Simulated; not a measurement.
Base system: BP in the zinc blende structure (space group F-43m, No. 216; a = 4.520 Å). Axes: x, y, z lie along the cube axes.

Computed with PBEsol (PAW, no spin-orbit coupling).

One thing is altered: biaxial strain +2.08 %, plane normal [111], relaxed out of plane (Cartesian); in-plane vectors clamped, the third vector and the atoms free.

Question: What happens to the energy relative to the base?

Answer: The energy goes up by 14 meV/atom.

Question: Estimate the effect on the ratio −ε⊥/ε∥.

Answer: The ratio −ε⊥/ε∥ is 0.20.

No phonon test of stability was made.
